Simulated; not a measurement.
A geometry from early in the relaxation of the (100) surface of silicon, p(2x1) buckled dimers (bottom of the slab: monofluoride dimers).

```
CELL_PARAMETERS angstrom
      7.73575     0.00000     0.00000
      0.00000     3.86787     0.00000
      0.00000     0.00000    27.50000
ATOMIC_POSITIONS crystal
  Si 0.34245 0.00000 0.35788
  Si 0.65896 0.00000 0.35779
  Si 0.25000 0.50000 0.40124
  Si 0.75000 0.50000 0.40124
  Si 0.00000 0.50000 0.45097
  Si 0.50000 0.50000 0.45097
  Si 0.99965 0.00000 0.50091
  Si 0.50467 0.00000 0.50080
  Si 0.25324 0.00000 0.54885
  Si 0.75213 0.00000 0.55251
  Si 0.24692 0.50000 0.59801
  Si 0.76072 0.50000 0.60374
  Si 0.01491 0.50000 0.65293
  Si 0.49684 0.50000 0.64869
  Si 0.08076 0.00000 0.70394
  Si 0.37819 0.00000 0.68029
  F  0.27233 0.00000 0.30093
  F  0.72640 0.00000 0.30057
```

Model: 18-atom slab, 11.3 Å thick at the start with caps and adatoms (thin: gaps and levels are the slab's own), 4x7x1 mesh, Fermi-Dirac 0.025 eV, dipole correction, one frame; held to the start's symmetry, so lower structures may exist; no spin, no spin-orbit, no U.

Task: Which of the free atoms feel forces over three tenths of the largest in PBE run with an electronic-structure code, and what are they? Held atoms (counted from 1): 3, 4, 5, 6.

Result: 

| atom | Fx (eV/Å) | Fy | Fz |
|---|---|---|---|
| F17 | 0.35 | 0.00 | 0.97 |
| F18 | -0.33 | 0.00 | 0.97 |
| Si2 | 0.46 | 0.00 | -0.87 |
| Si1 | -0.46 | 0.00 | -0.85 |
| Si16 | -0.90 | 0.00 | 0.05 |
| Si13 | 0.38 | 0.00 | 0.59 |
| Si15 | 0.12 | 0.00 | -0.55 |
| Si14 | 0.43 | 0.00 | 0.07 |
| Si11 | -0.18 | 0.00 | -0.33 |
